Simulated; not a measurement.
The starting structures come from a database of crystals and need not be the phases stable at ambient conditions.

 Where the default PAW files enter, the runs use the earlier of the program's two default sets.

Input:

```yaml
crystal:
  lattice:
    - [2.87725, 0.00000, 0.00000]
    - [-1.43862, 2.49177, 0.00000]
    - [1.43862, 0.83059, 2.34926]
  atoms:
    - { symbol: Al, position: [0.00000, 0.50000, 0.50000] }
    - { symbol: N, position: [0.00000, 0.00000, 0.00000] }
```

Space group of this cell: Fm-3m, rock salt. The cell is taken as given; by r2SCAN its mean pressure is -6.3 GPa.

Calculation: r2SCAN (plane waves, PAW).

The current runs along the normal of the first two printed vectors; no spin-orbit coupling. Scaled by the factor s: the length along the current (ions clamped). Meshes 14×14×14 and 12×12 across the current in all rows.

| s | mean pressure (GPa) | slowest mid-gap decay constant κ (1/Å) |
|---|---|---|
| 0.97 | 1.9 | ? |
| 1.00 | -6.3 | 0.315 |
| 1.03 | -13.2 | 0.297 |

Task: Take the slope of the slowest mid-gap decay constant κ against ln s from the two given rows, extrapolate to s = 0.97, and say what the run there gives.

Result: Slope = (0.297 − 0.315) / ln 1.03 = -0.609 1/Å. The line gives 0.315 + (-0.609) × ln 0.97 = 0.334 1/Å. The run gives 0.334 1/Å, as the line does.
